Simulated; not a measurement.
Functionals compared on the (10-1) surface of monoclinic ZrO2 in its 1x1 cell (cut with top plane O, bottom plane O), outermost plane spacing 0.60 Å in the ideal cut, in the program (plane waves, PAW). The structure was relaxed with PBE; the other rows are single points on it, each with its references at the same level. Cutoff 420 eV (500 eV for r2SCAN). Ionisation potential less electron affinity is the bulk band gap; PBE's edges come from a band calculation, the others move with the bulk's levels on the slab's mesh. HSE06 used the coarser mesh 3x3x1.

Set-up: 36 atoms, O24Zr12, 11.8 Å thick at the start; mesh 5x4x1; 0.025 eV smearing; dipole correction on; all atoms relaxed; symmetry of the start imposed; no spin, no spin-orbit, no U. These notes are the PBE run's.

```json
[
 {"functional": "PBE", "surface energy (J/m²)": "1.22", "ionisation potential (eV)": "6.64", "electron affinity (eV)": "2.99", "rough cost of the single point": "–"},
 {"functional": "LDA", "surface energy (J/m²)": "1.60", "ionisation potential (eV)": "6.99", "electron affinity (eV)": "3.45", "rough cost of the single point": "about 4 core-minutes (a rough figure)"},
 {"functional": "PBEsol", "surface energy (J/m²)": "[?]", "ionisation potential (eV)": "[?]", "electron affinity (eV)": "[?]", "rough cost of the single point": "about 3 core-minutes (a rough figure)"},
 {"functional": "RPBE", "surface energy (J/m²)": "1.01", "ionisation potential (eV)": "6.50", "electron affinity (eV)": "2.79", "rough cost of the single point": "roughly 2.9 core-minutes"},
 {"functional": "r2SCAN", "surface energy (J/m²)": "1.49", "ionisation potential (eV)": "6.94", "electron affinity (eV)": "2.81", "rough cost of the single point": "about 6 core-minutes (a rough figure)"},
 {"functional": "HSE06", "surface energy (J/m²)": "1.38", "ionisation potential (eV)": "7.64", "electron affinity (eV)": "2.45", "rough cost of the single point": "roughly 60 core-minutes"}
]
```

**Question.** Some entries are withheld; supply them.

**Answer.** 
- PBEsol, surface energy (J/m²): 1.39
- PBEsol, ionisation potential (eV): 6.68
- PBEsol, electron affinity (eV): 3.11

The program is a code for electronic structure.
